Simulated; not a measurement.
Gd: element substitutions

Start from Gd in the hcp (Mg type) structure (space group P6_3/mmc, No. 194; a = 3.639 Å, c = 5.909 Å; ferromagnetic).

Each row replaces one element on all its sites; cell and atoms are relaxed.

Method: r2SCAN, PAW, 500 eV (no spin-orbit coupling).

```
change   volume per atom  c/a ratio
-------  ---------------  ---------
base            33.89 Å³      1.624
Gd → Mg         22.59 Å³      1.633
Gd → Eu                ?          ?
Gd → Yb         34.93 Å³      1.650
```

Q: Some entries are withheld; estimate them.

A: 
- Gd → Eu, volume per atom: 43.01 Å³
- Gd → Eu, c/a ratio: 1.579

Other magnetic orders, which the real material may have, were not ruled out. The state of the 4f shell was not checked for lower solutions. No phonon test of stability was made. As relaxed here, Eu is a hypothetical phase, not in the database extracts checked. Seeded moments were not kept for Gd → Yb. Spin-polarised in the final run: base and Eu; the other runs are not. This is not the structure that Yb has at room temperature and ambient pressure.
